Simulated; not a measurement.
A computed series for KI: response to strain

Start from KI in the rock salt structure (space group Fm-3m, No. 225; a = 7.182 Å). Axes: x, y, z lie along the cube axes.

Strains are applied to the cell and any free atomic positions relax; under biaxial strain the out-of-plane vector relaxes too.

Level of theory: plane-wave PAW DFT at the PBE level (unnamed code 420 eV), no SOC.

| biaxial strain, plane normal [111], relaxed out of plane (%) | out-of-plane strain (%) |
|---|---|
| -2.5 | 2.54 |
| -2.08 | 2.12 |
| -1.67 | 1.71 |
| -1.25 | 1.28 |
| -0.83 | 0.85 |
| -0.42 | ? |
| 0 | 0.00 |

**Question.** Fit ε⊥ = −νε + γε² (strains in %) to the rows shown and predict the withheld row.

**Answer.** Least squares on the printed values gives ν = 1.03 (the biaxial Poisson response) and γ = -0.007 (largest residual 0.00 %); this predicts 0.43 %, and the run gives 0.43 %, in agreement.

Stability against distortions was not tested.
